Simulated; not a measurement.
# FeSbO₄ (space group Cmmm, No. 65; ferromagnetic; a cell from a computed database, its experimental status unchecked)

```yaml
crystal:
  lattice:
    - [3.23577, -3.35932, 0.00000]
    - [3.23577, 3.35932, 0.00000]
    - [0.00000, 0.00000, 3.10301]
  atoms:
    - { symbol: Fe, position: [0.50000, 0.50000, 0.50000] }
    - { symbol: Sb, position: [0.00000, 0.00000, 0.00000] }
    - { symbol: O, position: [0.30338, 0.30338, 0.00000] }
    - { symbol: O, position: [0.69662, 0.69662, 0.00000] }
    - { symbol: O, position: [0.19256, 0.80744, 0.50000] }
    - { symbol: O, position: [0.80744, 0.19256, 0.50000] }
```

All numbers come from PBEsol+U (U_eff on d states: Fe 5.30 eV) (PAW, without spin-orbit coupling). k-mesh 7×7×11 (Γ-centred); smearing 0.05 eV (Fermi–Dirac).

| Item | Result |
|---|---|
| Volume per atom | 11.24 Å³ |
| Density | 5.95 g/cm³ |
| Band gap | 1.10 eV, direct at Γ |
| Electron mass | 0.32 mₑ along a, 0.34 mₑ along b, 0.42 mₑ along c |
| Magnetic state | ferromagnetic |
| Total energy | -2182.674 eV/atom (σ→0; compares only within this code and set-up) |

The magnetic state is the one reached from the starting moments; the real material's order can differ, and small cells can't hold many antiferromagnetic ones. With Sb present, leaving out spin-orbit coupling can change the band edges. Masses are band curvatures over ±0.01 Å⁻¹ around the edge. No phonon test of stability was made. A gap here joins edges of opposite spin (a spin-flip gap). The U values are a database's picks, fitted on other projectors than the ortho-atomic ones used here.
